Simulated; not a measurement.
Formation energy of the localised charge states of Hf_Al+V_N in wurtzite AlN (start: the Al site; N 1.90 Å away; 96-site cell, 2×2×2 shifted sampling) against the Fermi level, Al-rich (Δμ(Al) = 0.00 eV, Δμ(N) = -2.74 eV, Δμ(Hf) = -0.58 eV, bounded by rock-salt HfN; only phases computed here count, gases as isolated molecules at 0 K). Method: PBE, PAW (plane waves to 420 eV).

Charges with a result: +2, +1, 0, −1. Others weren't obtained, and one of them could lie lower, also by skipping a charge.

Details: 96-site cell; 2×2×2 shifted k-points; host gap 4.03 eV; charged states image-corrected; no spin–orbit coupling; corrections reach 1.4 eV, so highly charged states may be off by several tenths; flagged in the runs: a host whose relaxation on this sampling wasn't shown to rest.

| E_F − E_VBM (eV) | q = +2 | q = +1 | q = 0 | q = −1 |
|---|---|---|---|---|
| 0.00 | -0.69 | 1.31 | 3.81 | 7.10 |
| 0.50 | 0.32 | 1.81 | 3.81 | 6.59 |
| 1.01 | 1.33 | 2.32 | 3.81 | 6.09 |
| 1.51 | 2.34 | 2.82 | 3.81 | 5.59 |
| 2.02 | 3.35 | 3.33 | 3.81 | 5.08 |
| 2.52 | 4.36 | 3.83 | 3.81 | 4.58 |
| 3.03 | 5.37 | 4.34 | 3.81 | 4.07 |
| 3.53 | 6.37 | 4.84 | 3.81 | 3.57 |
| 4.03 | 7.38 | 5.34 | 3.81 | 3.06 |

Crossings of the lowest lines: (+2/+1) at 2.00 eV; (+1/0) at 2.50 eV; (0/−1) at 3.29 eV.
